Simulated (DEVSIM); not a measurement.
Structure: Au/ZrO2/p-Si capacitor, at 400 K.

Layer 1 from the left is ZrO2, thickness (nm) 14.0. Layer 2 from the left is Si, thickness (nm) 2300, Na (cm⁻³) 6.4e16.

Metal gate on the left, work function 5.1 eV. Fixed charge at the semiconductor interface 7.7e11 cm⁻² (in units of +e); no interface traps.

This is a model device: material constants are rounded textbook-type values typed into the input, and sizes, dopings and lifetimes were drawn at random. Values at 300 K; Nc and Nv go as T^1.5, mobilities as T to minus their exponent, the gap by Varshni's rule with the affinity fixed.

ZrO2: gap (eV) 5.7, affinity (eV) 2.6, permittivity 25. Si: gap (eV) 1.124, affinity (eV) 4.05, permittivity 11.7, Nc (cm⁻³) 2.86e19, Nv (cm⁻³) 3.1e19, Varshni α (eV/K) 0.000473, Varshni β (K) 636.

Model (solved in DEVSIM): 1D Poisson equation in equilibrium, Boltzmann statistics, complete ionisation; no quantum confinement or tunnelling. Metal contacts follow the ideal Schottky-Mott rule: no Fermi-level pinning, no interface dipoles.

Task: What does the simulation give for the flat-band voltage, the minimum of the low-frequency capacitance?

Result: flat-band voltage 0.10 V; minimum of the low-frequency capacitance 0.100 μF/cm².
